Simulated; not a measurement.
## Band gap on the k points sampled of CaF₂ (Pnma, No. 62; start mp-10464; the high-pressure cotunnite-type phase, here at about zero pressure; the ambient phase is cubic fluorite) at several levels of theory

No measured value is used here.

| level (code) | value (eV) |
|---|---|
| LDA | 7.58 |
| PBEsol | 7.71 |
| r²SCAN | 8.80 |
| HSE06 | [?] |
| PBE0 | 10.85 |

Problem. What belongs in the gaps?

Solution. 
- HSE06, value (eV): 10.09

Computed values are for a static lattice.  Values are at the PBEsol cell. Cutoffs and k meshes differ between the levels. The program's density-functional and Hartree–Fock values are scalar-relativistic unless marked +SOC, with PAW data made under PBE.

A start named mp-… is a Materials Project structure.
